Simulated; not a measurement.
Start from SnTe in the rock salt structure (space group Fm-3m, No. 225).

```yaml
crystal:
  lattice:
    - [0.00000, 3.18559, 3.18559]
    - [3.18559, 0.00000, 3.18559]
    - [3.18559, 3.18559, 0.00000]
  atoms:
    - { symbol: Te, position: [0.00000, 0.00000, 0.00000] }
    - { symbol: Sn, position: [0.50000, 0.50000, 0.50000] }
```

Cartesian axes are those of the cell as printed.

Computed with DFT with r2SCAN, PAW potentials and a 500 eV plane-wave cutoff, without spin-orbit coupling, earlier PAW set.

Strains are applied to the cell and any free atomic positions relax; under biaxial strain the out-of-plane vector relaxes too.

One change was made to it. Results:

| quantity | base | after |
|---|---|---|
| band gap | 0.13 eV | zero |
| energy relative to the base (free energy F) | 0 meV/atom | +14 meV/atom |
| shortest interatomic distance | 3.186 Å | 3.116 Å |

**Question.** Name the change that was made.
A) isotropic strain +5.85 %
B) biaxial strain −2.20 %, plane normal [001], relaxed out of plane
C) uniaxial strain ε_yy = −2.98 %

**Answer.** B, biaxial strain −2.20 %, plane normal [001], relaxed out of plane. For comparison, the shortest interatomic distance in the other runs: isotropic strain +5.85 % gives 3.372 Å; uniaxial strain ε_yy = −2.98 % gives 3.091 Å.

With Te present, leaving out spin-orbit coupling can change the band edges. Stability against distortions was not tested. All final runs are without spin polarisation. Gaps under 0.05 eV, about the width of the smearing, are given as zero. A zero or small gap of SnTe can be the functional's error rather than a property of the material.
